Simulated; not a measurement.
Consider the following.

```
Si
1.0
   -0.01228     2.70752     2.70752
    2.70752    -0.01228     2.70752
    2.70752     2.70752    -0.01228
Si
2
Direct
  0.25031   0.25031   0.25031
  0.99969   0.99969   0.99969
```

All values below come from PBEsol with spin-orbit coupling, rigid bands (plane waves, PAW). Condition of this run: uniaxial stress along [111] of 1 GPa (compression positive) (the target of the relaxation). How the cell was made: cell and atoms relaxed with PBEsol, then loaded as said.

**Question.** Predict the diagonal elements of the dilute holes' conductivity mass tensor (n e² τ σ⁻¹, with σ inverted as a matrix) at 300 K, along the Cartesian axes.

**Answer.** 0.46 mₑ for each of x, y and z. The tensor also has large off-diagonal elements: under this stress, holes are much lighter along [111] than across it.

**Question.** What are the same diagonal elements for dilute electrons at 300 K?

**Answer.** 0.29 mₑ for each of x, y and z. Electrons are somewhat heavier along [111] than across it.

**Question.** And the band gap?

**Answer.** 0.41 eV at this level; semilocal functionals usually fall short of the measured gap.

Rigid bands, one relaxation time for all states, no polarons.
